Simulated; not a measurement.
# Pressure series in KCl

The parent structure is KCl in the rock salt structure (space group Fm-3m, No. 225; a = 6.292 Å).

Cell and atoms are relaxed at each pressure.

Calculations: Kohn–Sham DFT with the r2SCAN functional, run with PAW and 500 eV plane waves, no spin-orbit coupling.

| variant | width of the top valence band | band gap | shortest interatomic distance | electron mass |
|---|---|---|---|---|
| base | 0.48 eV | 5.83 eV | 5.945 bohr | 0.45 mₑ (at Γ) |
| pressure −2 GPa | 0.36 eV | 5.34 eV | 6.251 bohr | ___ |
| pressure −1 GPa | 0.43 eV | 5.62 eV | ___ | 0.46 mₑ (at Γ) |
| pressure 0.3 GPa | 0.49 eV | 5.88 eV | 5.916 bohr | 0.44 mₑ (at Γ) |
| pressure 0.7 GPa | 0.50 eV | 5.95 eV | 5.879 bohr | 0.44 mₑ (at Γ) |
| pressure 1.5 GPa | 0.51 eV | 6.07 eV | 5.815 bohr | 0.44 mₑ (at Γ) |
| pressure 3 GPa | 0.54 eV | 6.27 eV | 5.718 bohr | 0.43 mₑ (at Γ) |
| pressure 5 GPa | ___ | 6.50 eV | 5.617 bohr | 0.42 mₑ (at Γ) |
| pressure 7.5 GPa | 0.58 eV | 6.69 eV | ___ | 1.2 mₑ along k, 0.45 mₑ across (at X) |
| pressure 10 GPa | 0.62 eV | 6.59 eV | 5.437 bohr | 1.2 mₑ along k, 0.44 mₑ across (at X) |

Q: Fill in the withheld entries from the trend.

A: 
- pressure −2 GPa, electron mass: 0.47 mₑ (at Γ)
- pressure −1 GPa, shortest interatomic distance: 6.067 bohr
- pressure 5 GPa, width of the top valence band: 0.56 eV
- pressure 7.5 GPa, shortest interatomic distance: 5.517 bohr

Load acts through the strain it causes; cell and atoms are relaxed under it. Masses are band curvatures over ±0.01 Å⁻¹ around the edge. Along k means along the line from Γ to the band edge. No phonon test of stability was made. The rock salt structure is kept throughout: real KCl changes to the CsCl structure under pressure, so the rows from 3 GPa up describe a phase held beyond its stable range. The CsCl phase was not computed.
